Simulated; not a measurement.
## A computed series for FeSbO4: magnetic orders

The reference is FeSbO4 (space group Cmmm, No. 65; a = 6.472 Å, b = 6.719 Å, c = 3.103 Å; ferromagnetic; a cell from a computed database, its experimental status unchecked).

Each order is relaxed in cell and atoms; arrows give the starting signs on the magnetic atoms.

Method: Kohn–Sham DFT with the PBEsol+U (U_eff on d states: Fe 5.30 eV) functional, run with PAW and 420 eV plane waves, no spin-orbit coupling.

Problem. Only one of these has no band gap. Which?
(A) ↑↓ start, q = (0, 0, 1/2), 12 atoms
(B) non-magnetic
(C) ↑↓ start, q = (1/2, 1/2, 1/2), 12 atoms
(D) ↑↓ start, q = (0, 1/2, 0), 12 atoms
(E) ↑↓ start, q = (1/2, 1/2, 0), 12 atoms

Solution. B, non-magnetic. Computed: ↑↓ start, q = (1/2, 1/2, 0), 12 atoms: 1.30 eV; ↑↓ start, q = (0, 0, 1/2), 12 atoms: 1.61 eV; non-magnetic: zero; ↑↓ start, q = (0, 1/2, 0), 12 atoms: 1.29 eV; ↑↓ start, q = (1/2, 1/2, 1/2), 12 atoms: 1.64 eV

The magnetic state is the one reached from the starting moments; the real material's order can differ, and small cells can't hold many antiferromagnetic ones. Spin-orbit coupling, missing from the scalar runs, can matter with Sb. No phonon test of stability was made. A gap here joins edges of opposite spin (a spin-flip gap). Spin-polarised in the final run: ↑↓ start, q = (1/2, 1/2, 0), 12 atoms, base, ↑↓ start, q = (0, 0, 1/2), 12 atoms, ↑↓ start, q = (0, 1/2, 0), 12 atoms and ↑↓ start, q = (1/2, 1/2, 1/2), 12 atoms; the other runs are not. The U values are a database's picks, fitted on other projectors than the ortho-atomic ones used here.
